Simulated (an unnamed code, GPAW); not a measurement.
An unnamed-code input for a self-consistent single point of the (001) slab of CaSi2 (cut from a parent of space group no. 166; 9 atoms in the cell) (DFT, PBE, plane waves, PAW files):

Unnamed-code input:
```yaml
crystal:
  lattice:
    - [3.76149500, 0.00000000, 0.00000000]
    - [-1.88074700, 3.25754900, 0.00000000]
    - [0.00000000, 0.00000000, 28.87980000]
  atoms:
    - { symbol: Ca, position_ang: [0.00000000, 0.00000000, 19.71849208] }
    - { symbol: Ca, position_ang: [1.88074955, 1.08584858, 9.16139455] }
    - { symbol: Ca, position_ang: [-0.00000155, 2.17170042, 14.43990000] }
    - { symbol: Si, position_ang: [1.88074955, 1.08584858, 21.87979856] }
    - { symbol: Si, position_ang: [0.00000000, 0.00000000, 7.00000144] }
    - { symbol: Si, position_ang: [-0.00000155, 2.17170042, 11.32278767] }
    - { symbol: Si, position_ang: [1.88074955, 1.08584858, 12.27850689] }
    - { symbol: Si, position_ang: [0.00000000, 0.00000000, 16.60129311] }
    - { symbol: Si, position_ang: [-0.00000155, 2.17170042, 17.55709897] }
kpoints:
  mp_grid: { grid: [8, 8, 1] }
hamiltonian:
  xc: pbe
  pseudopotentials: { paw: { folder: ./paw }, kind: paw }
scf:
  occupations: { method: fermi_dirac, width: 0.1 }
output:
  forces: true
  eigenvalues: true
  stress: true
```

**Question.** Translate this input to GPAW.

**Answer.** This is the input that was run; spellings and numerical settings could be chosen otherwise.

```python
from ase import Atoms
from ase.units import GPa
from gpaw import GPAW

atoms = Atoms(['Ca', 'Ca', 'Ca', 'Si', 'Si', 'Si', 'Si', 'Si', 'Si'],
              cell=[[3.761495, 0.000000, 0.000000],
                    [-1.880747, 3.257549, 0.000000],
                    [0.000000, 0.000000, 28.879800]],
              positions=[[0.000000, 0.000000, 19.718492],
                         [1.880750, 1.085849, 9.161395],
                         [-0.000002, 2.171700, 14.439900],
                         [1.880750, 1.085849, 21.879799],
                         [0.000000, 0.000000, 7.000001],
                         [-0.000002, 2.171700, 11.322788],
                         [1.880750, 1.085849, 12.278507],
                         [0.000000, 0.000000, 16.601293],
                         [-0.000002, 2.171700, 17.557099]],
              pbc=True)

calc = GPAW(mode={'name': 'pw', 'ecut': 550},
            xc='PBE',
            kpts={'size': (8, 8, 1), 'gamma': True},
            occupations={'name': 'fermi-dirac', 'width': 0.1},
            nbands=-15,
            symmetry={'symmorphic': False, 'tolerance': 0.0005},
            maxiter=120)

atoms.calc = calc

energy = atoms.get_potential_energy()
print('Energy (eV):', round(energy, 6))
forces = atoms.get_forces()
print('Forces (eV/Ang):')
print(forces.round(5))
stress = atoms.get_stress()
print('Stress (GPa, Voigt):', (stress / GPa).round(4))
```

Basis, cutoffs, solver keys and any potentials are the target program's own. This input uses DFT PBE, plane waves, GPAW PAW datasets PBE (gpaw-data 1.0.1).

The starting cell comes from a database of computed structures (which also holds hypothetical and non-ambient phases and stackings), without a prior relaxation at this level. The slab is cut from that crystal, and its faces are unrelaxed. For this run, on top of that: lattice scaled in the plane by 0.98.
